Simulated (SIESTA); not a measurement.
Short convergence ladders for Os (P-3m1, 2 atoms in the cell)

```
Os
1.0
    1.35817    -2.35243     0.00000
    1.35817     2.35243     0.00000
    0.00000     0.00000     4.29840
Os
2
Direct
  0.33333   0.66667   0.26163
  0.66667   0.33333   0.75000
```

Base method: GGA PBE, numerical atomic orbitals DZP, PseudoDojo PBE standard norm-conserving potentials (rewritten from UPF to PSML) (SIESTA).

Base settings: XC.functional = GGA; XC.authors = PBE; potentials = PseudoDojo PBE standard; PAO.BasisSize = DZP; PAO.EnergyShift = 0.01 Ry; MeshCutoff = 300 Ry; kgrid.MonkhorstPack = 5 5 3; OccupationFunction = FD; ElectronicTemperature = 100 meV; MaxSCFIterations = 150.

**The cutoff of the real-space grid**

The second cell is the first with its lattice scaled by 0.98.

The k-point mesh stays at the base's, so the ladder's end is converged at best in this setting alone.

Only quantities that move along the ladder and can be compared are tabulated.

| MeshCutoff | free energy less the last step's (meV/atom) | energy of the compressed cell less the first (meV/atom) | pressure (GPa) | largest difference of a force vector from the last step's (eV/Å) |
|---|---|---|---|---|
| 120 Ry (128 Ry used) | -24.81 | 163.96 | 16.18 | 0.009 |
| 150 Ry (153 Ry used) | -13.65 | 162.81 | 15.61 | 0.016 |
| 180 Ry (194 Ry used) | -7.31 | 162.16 | 15.89 | 0.006 |
| 270 Ry (288 Ry used) | -2.28 | 161.66 | 15.32 | 0.004 |
| 330 Ry (345 Ry used) | -0.66 | 161.29 | 15.42 | 0.008 |
| 360 Ry (374 Ry used) | -0.63 | 161.32 | 15.35 | 0.001 |
| 405 Ry (436 Ry used) | -0.57 | 161.36 | 15.43 | 0.003 |
| 525 Ry (539 Ry used) | -0.17 | 161.26 | 15.49 | 0.001 |
| 720 Ry (775 Ry used) | 0.00 | 161.43 | 15.56 | 0.000 |

Coarsest MeshCutoff that holds the forces within 0.01 eV/Å of the last step, with all finer ones: 180 Ry (194 Ry used); the step before is off by 0.016 eV/Å.

Coarsest MeshCutoff that holds the energy of the compressed cell less the first within 2 meV/atom of the last step, with all finer ones: 150 Ry (153 Ry used); the step before is off by 2.5 meV/atom.

Coarsest MeshCutoff that holds the pressure within 0.5 GPa of the last step, with all finer ones: 150 Ry (153 Ry used); the step before is off by 0.61 GPa.

The energy difference between the two cells stays within 1 meV/atom of the last step's from 180 Ry on, the total only from 330 Ry on: much of the error is common to both cells and cancels.

**The cutoff for other potential files**

Level: DFT, GGA PBE, numerical atomic orbitals DZP, PseudoDojo PBE stringent norm-conserving potentials (rewritten from UPF to PSML).

In this ladder: pseudopotentials = PseudoDojo PBE stringent. Wherever the grid used is the same, the pressures equal those of the standard set in every printed digit: for Os the two sets act as one potential, so this ladder adds other grid steps, not a test of a harder potential.

The second cell is the first with its lattice scaled by 0.98.

The k-point mesh stays at the base's, so the ladder's end is converged at best in this setting alone.

Only quantities that move along the ladder and can be compared are tabulated.

```csv
MeshCutoff,free energy less the last step's (meV/atom),energy of the compressed cell less the first (meV/atom),pressure (GPa),largest difference of a force vector from the last step's (eV/Å)
135 Ry (153 Ry used),-13.51,161.77,15.61,0.017
165 Ry (194 Ry used),-7.17,157.81,15.89,0.007
210 Ry (239 Ry used),-2.57,161.59,15.26,0.009
255 Ry (288 Ry used),-2.14,161.66,15.32,0.003
300 Ry (345 Ry used),-0.52,161.29,15.42,0.007
360 Ry (374 Ry used),-0.48,161.32,15.35,0.002
450 Ry (511 Ry used),-0.15,161.07,15.51,0.000
600 Ry (613 Ry used),0.00,161.39,15.41,0.000
```

Coarsest MeshCutoff that holds the pressure within 0.05 GPa: not settled: the last two steps still differ by 0.10 GPa, over half the tolerance, so the ladder does not show it.

Coarsest MeshCutoff that holds the energy of the compressed cell less the first within 1 meV/atom of the last step, with all finer ones: 210 Ry (239 Ry used); the step before is off by 3.6 meV/atom. That jump at 165 Ry comes from the grid's whole-number steps: the compressed cell gets fewer grid points in the plane than the first cell, so their errors do not cancel there.

Coarsest MeshCutoff that holds the forces within 0.005 eV/Å of the last step, with all finer ones: 360 Ry (374 Ry used); the step before is off by 0.007 eV/Å.

The energy difference between the two cells stays within 1 meV/atom of the last step's from 210 Ry on, the total only from 300 Ry on: much of the error is common to both cells and cancels.

On the base run: the starting cell has typed, rounded lattice constants, without a prior relaxation at this level. Its lattice was rescaled by up to half a per cent. One atom was moved a little off its site on purpose. Spin polarisation is off. Values carry the incompleteness of an atom-centred basis. In the base run, with a pressure of about 15 GPa the cell is away from its equilibrium volume at this level. In the base run, forces exceed 1 eV/Å. Without a gap the k-point mesh is coarse (it stands for a supercell whose shortest vector is 13 Å).

Left out of this page: 3 runs of the series outside the window shown, repeating another row's setting, or not comparable.
